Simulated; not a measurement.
A computed series for Ni3Si: response to strain

Start from Ni₃Si in the Cu3Au type structure (space group Pm-3m, No. 221; not spin-polarised; relaxed with 0.1 eV smearing).

```
Ni3Si
1.0
    3.50700     0.00000     0.00000
    0.00000     3.50700     0.00000
    0.00000     0.00000     3.50700
Si Ni
1 3
Direct
  0.00000   0.00000   0.00000
  0.00000   0.50000   0.50000
  0.50000   0.00000   0.50000
  0.50000   0.50000   0.00000
```

Cartesian axes are those of the cell as printed.

Strains are applied to the cell and any free atomic positions relax; under biaxial strain the out-of-plane vector relaxes too.

Levels (PAW): PBE (420 eV, scalar-relativistic without spin-orbit coupling); PBEsol (420 eV, no SOC).

The base cell above is that of PBE; each level relaxes its own structures.

Notes on the quantities. energy relative to the base: free energy F.

```json
[
 {"case": "biaxial strain −4.96 %, plane normal [001], relaxed out of plane", "energy relative to the base, PBE": "+66 meV/atom", "energy relative to the base, PBEsol": "+71 meV/atom"},
 {"case": "biaxial strain −3.80 %, plane normal [001], relaxed out of plane", "energy relative to the base, PBE": "+37 meV/atom", "energy relative to the base, PBEsol": "+39 meV/atom"},
 {"case": "biaxial strain +0.77 %, plane normal [001], relaxed out of plane", "energy relative to the base, PBE": "+1.2 meV/atom", "energy relative to the base, PBEsol": "+1.3 meV/atom"},
 {"case": "biaxial strain +0.92 %, plane normal [001], relaxed out of plane", "energy relative to the base, PBE": "+1.8 meV/atom", "energy relative to the base, PBEsol": "+1.9 meV/atom"},
 {"case": "uniaxial strain ε_xx = +4.48 %", "energy relative to the base, PBE": "+20 meV/atom", "energy relative to the base, PBEsol": "+22 meV/atom"},
 {"case": "uniaxial strain ε_zz = +1.67 %", "energy relative to the base, PBE": "+2.9 meV/atom", "energy relative to the base, PBEsol": "+3.2 meV/atom"}
]
```

The two levels differ by at most about 4.7 meV/atom. They put the cases in the same order.

Whether these cells are dynamically stable was not tested. Seeded moments were not kept for the base. All final runs are without spin polarisation.
